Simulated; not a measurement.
TiO2 under a change: pressure 3 GPa

The reference is TiO2 in the rutile structure (space group P4_2/mnm, No. 136; a = 4.644 Å, c = 2.964 Å).

One thing is altered: cell and atoms relaxed at a pressure of 3 GPa.

Calculations: PBE, PAW, 420 eV (no spin-orbit coupling), earlier PAW set. k-mesh 7×7×11 (Γ-centred); smearing 0.05 eV (Fermi–Dirac).

The c/a ratio goes up by 0.002 (0.638 → 0.640) and the enthalpy H = E + PV relative to the base's energy comes out as +0.20 eV/atom. The band gap stays essentially unchanged (1.86 → 1.87 eV) and the gap character stays direct at Γ. The electron mass at Γ barely changes (0.575 → 0.568 mₑ along c, 1.156 → 1.147 mₑ along a) and the valence-band top at Γ (three highest levels, from the VBM) changes from 0.00, -0.42, -0.42 eV to 0.00, -0.44, -0.44 eV.

Final structure:

```
TiO2
1.0
    4.61641     0.00000     0.00000
    0.00000     4.61641     0.00000
    0.00000     0.00000     2.95635
Ti O
2 4
Cartesian
  0.00000   0.00000   0.00000
  2.30820   2.30820   1.47817
  1.40595   1.40595   0.00000
  3.71415   0.90226   1.47817
  0.90226   3.71415   1.47817
  3.21046   3.21046   0.00000
```

Load acts through the strain it causes; cell and atoms are relaxed under it. Effective masses come from finite differences of ±0.01 Å⁻¹. Whether these cells are dynamically stable was not tested. All final runs are without spin polarisation.
